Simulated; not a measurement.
Consider a 16-atom cell of Cd(Se,Te) started in the zinc blende structure, site fractions Se 0.625, Te 0.375, short-range order -0.24 in the first shell of the mixed sites (0 is random, a negative value favours unlike neighbours), space group I-4m2 at the end, an ordered arrangement that its symmetry holds. Its start:

```yaml
crystal:
  lattice:
    - [0.00000, 6.36798, 6.36798]
    - [6.36793, 0.00000, 6.36798]
    - [6.36793, 6.36798, 0.00000]
  atoms:
    - { symbol: Cd, position: [0.99544, 0.99428, 0.01484] }
    - { symbol: Cd, position: [0.01052, 0.98995, 0.48995] }
    - { symbol: Cd, position: [0.01484, 0.49544, 0.99544] }
    - { symbol: Cd, position: [0.99544, 0.51484, 0.49428] }
    - { symbol: Cd, position: [0.48995, 0.00958, 0.01052] }
    - { symbol: Cd, position: [0.50958, 0.98995, 0.48995] }
    - { symbol: Cd, position: [0.49428, 0.49544, 0.99544] }
    - { symbol: Cd, position: [0.48995, 0.51052, 0.50958] }
    - { symbol: Se, position: [0.12344, 0.12656, 0.12344] }
    - { symbol: Te, position: [0.12335, 0.12665, 0.62665] }
    - { symbol: Se, position: [0.12500, 0.62500, 0.12500] }
    - { symbol: Se, position: [0.12344, 0.62344, 0.62656] }
    - { symbol: Se, position: [0.62656, 0.12656, 0.12344] }
    - { symbol: Te, position: [0.62500, 0.12500, 0.62500] }
    - { symbol: Te, position: [0.62665, 0.62335, 0.12335] }
    - { symbol: Se, position: [0.62656, 0.62344, 0.62656] }
```

The mixing enthalpy is taken against the end members in the zinc blende type (which need not be the stable form of CdSe), relaxed in the same cell and mesh.

Calculation: PBE (plane waves to 420 eV, PAW). No spin–orbit coupling; with elements this heavy it can move edges by tenths of an eV. Its k-point mesh 4×4×4, Fermi–Dirac width 0.01 eV.

```
end member  weight  volume per atom (Å³)  PBE gap (eV)
----------  ------  --------------------  ------------
CdSe         0.625                 29.73          0.49
CdTe         0.375                 36.26          0.58
```

Task: Predict the alloy's volume, bond lengths, mixing enthalpy and gap.

Result: 
| Property | Result |
|---|---|
| volume per atom | 32.10 Å³ |
| Cd–Se bonds | 2.709 Å on average, from 2.694 to 2.721 (20) |
| Cd–Te bonds | 2.829 Å on average, from 2.822 to 2.839 (12) |
| mixing enthalpy per site of the mixed sublattice | 28 meV |
| departure of the mean lattice parameter from Vegard's line | under 0.15 %, inside the noise of the relaxations |
| PBE gap over the mesh and listed points off it | 0.33 eV |
| gap bowing from this cell (PBE) | 0.8 eV |
